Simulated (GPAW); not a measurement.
σxx against uniaxial strain in cubic perovskite BaZrO3 (space group 221): C11 (GPAW, PBE)

```
BaZrO3
1.0
    4.16193     0.00000     0.00000
    0.00000     4.22531     0.00000
    0.00000     0.00000     4.22531
Ba Zr O
1 1 3
Direct
  0.00000   0.00000   0.00000
  0.50000   0.50000   0.50000
  0.50000   0.00000   0.50000
  0.00000   0.50000   0.50000
  0.50000   0.50000   0.00000
```

Method: PBE, GPAW PAW datasets PBE (gpaw-data 1.0.1) (plane waves; GPAW 25.7.0). Settings: mode = pw; ecut = 1040 eV; xc = PBE; kpts = 10 10 10; mesh shift (steps) = 0 0 0; occupations.name = fermi-dirac; occupations.width = 0.01 eV; nbands = -4; convergence.density = 1e-06 e/electron; convergence.energy = 1e-06 eV/electron; convergence.bands = -2; symmetry.symmorphic = false; symmetry.tolerance = 0.0005; maxiter = 100. The cell above is the first row's. The rows stretch one cube axis (x) by the strain ε and hold the other two. Stress is positive in tension. In all rows fractional positions and the k mesh are held.

```
ε (%)  σxx (GPa)
-----  ---------
-1.5           ?
-1.0       -3.06
-0.5       -1.48
0.0         0.01
0.5         1.43
1.0         2.77
1.5         4.04
2.0         5.25
```

Fit σxx of the 7 rows that show it with a parabola. Least squares gives σxx = 0.008 + 2.9145·ε - 0.1481·ε². Residuals (row less fit): -0.005, 0.006, 0.002, 0.002, -0.004, -0.007, 0.005; standard error 0.006 (degrees of freedom: 4). The slope at ε = 0, 2.9145 GPa per cent, gives C11 ≈ 100 × 2.9145 = 291 GPa, for the static lattice.

Problem. What does the fit predict for σxx at ε = -1.5, and how far is the calculated value from it?

Solution. σxx = 0.008 + 2.9145 × (-1.5) - 0.1481 × (-1.5)² = -4.697 GPa. The calculation gives -4.72 GPa, 0.023 GPa below the prediction (0.2 % of the range of σxx in the table). The row lies outside the fitted rows, so this is an extrapolation. From the scatter of the fitted rows alone, a prediction at this place has a standard error of 0.012 GPa, so the miss is 1.9 times that.

Carrying the step between the two nearest rows on in a straight line would have given -4.64, off by 0.08; series whose last step already gives the withheld value aren't shown. The reference cell has the volume at which an earlier scan in this program and functional put its minimum by a fit. The runs keep the symmetry of the cell, so they don't test it for distortions. The unstrained cell stands at a pressure of -0.01 GPa, and the constants belong to that pressure. By symmetry this strain leaves no force on the atoms; the largest in the rows is 0.000 eV/Å. Spin-orbit coupling is off. Cutoffs and mesh are single choices, not tested for convergence of this quantity. Series with a scatter that would blur these digits, or in which a gap closes, are not shown. Strain series were run only where this level's volume lies within 10 % of a first guess from the measured size.
